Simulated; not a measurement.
Co on the (0001) surface of 4H silicon carbide (H on every top atom; a constructed slab, bottom: 1 H on 1 bottom sites), one in a cell of 33 Å², energies for each. Energies are against an atom of hcp Co, ferromagnetic, without zero-point or thermal terms; each row is named by its start.

Host crystal: 4H silicon carbide, with a band gap (PBE, scalar-relativistic without spin-orbit coupling).

These are PBE (plane waves to 420 eV, PAW) values and carry that method's errors.

Slab: 41 atoms, 10.8 Å thick at the start with caps and adatoms under the adsorbate (thin: gaps and levels are the slab's own); k 4x4x1, smearing 0.01 eV, dipole-corrected; 20 atoms held, the rest relaxed; each run with such symmetry as its start has (the top and hollow starts hold Co on a threefold axis, so it can't move sideways and these needn't be minima; the bridge start keeps only a mirror plane); spin-polarised, no spin-orbit, no U, no dispersion correction.

A negative adsorption energy means that the adsorbate is more stable on the surface than in its reference. Starts that drift may end in the same place. Heights count from the host atoms within 0.3 Å of the top one. Moments of ungapped slabs depend on the mesh.

```csv
starting site,E_ads (eV),height (Å),nearest host atom (Å),bonded to,change of the vacuum step (eV),lateral drift (Å),moment (μB)
top H,5.05,1.80,H 1.79,H,0.27,0.0,3.0
hollow H-H-H over C at depth 2.1 Å,?,-0.21,H 1.66,C + 3 H + 3 Si,-0.08,0.0,1.0
hollow H-H-H over C at depth 7.2 Å,3.15,0.10,H 1.66,3 H + 3 Si,-0.47,0.0,1.0
bridge H-H (span 3.1 Å),?,0.10,H 1.62,3 H + 3 Si,-0.48,0.6,1.0
```

Problem. Complete the blanks.

Solution. 
- hollow H-H-H over C at depth 2.1 Å, E_ads (eV): 2.33
- bridge H-H (span 3.1 Å), E_ads (eV): 2.90
